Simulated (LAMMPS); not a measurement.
MD from the melt across the composition of Au (fcc) with a share x of Au sites Pt; each row has its own temperature.

Computed with classical MD, pair style eam, the elements' _u3.eam files (universal-3 set of Foiles, Baskes and Daw) (LAMMPS).

| x | volume | state | enthalpy | self-diffusion coefficient of Au (not corrected for cell size) | T (K) |
|---|---|---|---|---|---|
| 0.25 | 18.062 ± 0.002 Å³/atom | liquid | -3.8474 ± 0.0003 eV/atom | (2.96 ± 0.03) × 10^-5 cm²/s | 1440 |
| 0.5 | 17.489 ± 0.003 Å³/atom | liquid | -4.2466 ± 0.0005 eV/atom | (3.28 ± 0.04) × 10^-5 cm²/s | 1600 |
| 0.75 | 16.953 ± 0.003 Å³/atom | liquid | -4.6510 ± 0.0006 eV/atom | (3.40 ± 0.04) × 10^-5 cm²/s | 1770 |

Caution: a run this short can hold a crystal over, or a liquid under, the potential's own melting point, which these runs don't give.

States go by the mean squared displacement: a species diffuses where it passes 1.5 Å², still rises and gives D over 1e-6 cm²/s; a crystal has left its structure where atoms lie 0.35 Å off their sites on average or a cubic box changes its shape by 3 %, or the axial ratios of another lie 8 % off the starting cell's, which the potential's own relaxation can also do.

Errors of D are the spread over four groups of atoms in one short run; a floor of about 5 %, a picked value, is safer.

Errors shown are sampling errors alone.
